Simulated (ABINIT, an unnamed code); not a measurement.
An ABINIT input for a self-consistent single point of Tl (P6_3/mmc, 2 atoms in the cell) (DFT, PBE, spin-orbit coupling, plane waves, norm-conserving pseudopotentials (PseudoDojo nc-fr-04 PBE standard)):

```
# Tl, PseudoDojo nc-fr-04 PBE standard
pp_dirpath "./"
pseudos "Tl.upf"
acell 3.5609916913 3.5609916913 5.7493270000 Angstrom
rprim
         1.0000000000    0.0000000201    0.0000000000
        -0.5000000174    0.8660253937    0.0000000000
         0.0000000000    0.0000000000    1.0000000000
natom 2
ntypat 1
znucl 81
typat 1 1
xcart
        -0.0000000414    2.0559395116    1.4373317500
         1.7804958250    1.0279697916    4.3119952500
      Angstrom
ecut 844 eV
nspinor 2
nspden 1
occopt 7
tsmear 0.00999582
nband 42
kptopt 1
ngkpt 7 7 4
nshiftk 1
shiftk 0 0 0
nstep 60
tolvrs 1.0e-12
prtwf 0
prtden 0
```

Problem. Give the unnamed-code input for the same structure, mesh, smearing and functional.

Solution. This is the input that was run; spellings and numerical settings could be chosen otherwise.

Unnamed-code input:
```yaml
crystal:
  lattice:
    - [3.560992, 0.000000, 0.000000]
    - [-1.780496, 3.083909, 0.000000]
    - [0.000000, 0.000000, 5.749327]
  atoms:
    - { symbol: Tl, position_ang: [-0.000002, 2.055940, 1.437332] }
    - { symbol: Tl, position_ang: [1.780498, 1.027969, 4.311995] }
kpoints:
  mp_grid: { grid: [7, 7, 4] }
hamiltonian:
  xc: pbe
  pseudopotentials: { paw: { folder: ./paw }, kind: paw_fr }
magnetization:
  noncollinear: true
  spin_orbit: true
scf:
  occupations: { method: gaussian, width: 0.272 }
output:
  forces: true
  eigenvalues: true
  stress: true
```

Basis, cutoffs, solver keys and any potentials are the target program's own. This input uses DFT, PBE with spin-orbit coupling, plane waves, PAW files. Both were run: pressure -0.45 GPa in ABINIT and -0.48 in the unnamed code. The unnamed code's pressure is the one without its finite-basis correction.

On the unnamed code: the starting cell comes from a database of computed structures (which also holds hypothetical and non-ambient phases and stackings), without a prior relaxation at this level. Its lattice was rescaled by a random factor within 2.5 % of one.

On ABINIT: the starting cell comes from a database of computed structures (which also holds hypothetical and non-ambient phases and stackings), without a prior relaxation at this level. Its lattice was rescaled by a random factor within 2.5 % of one.
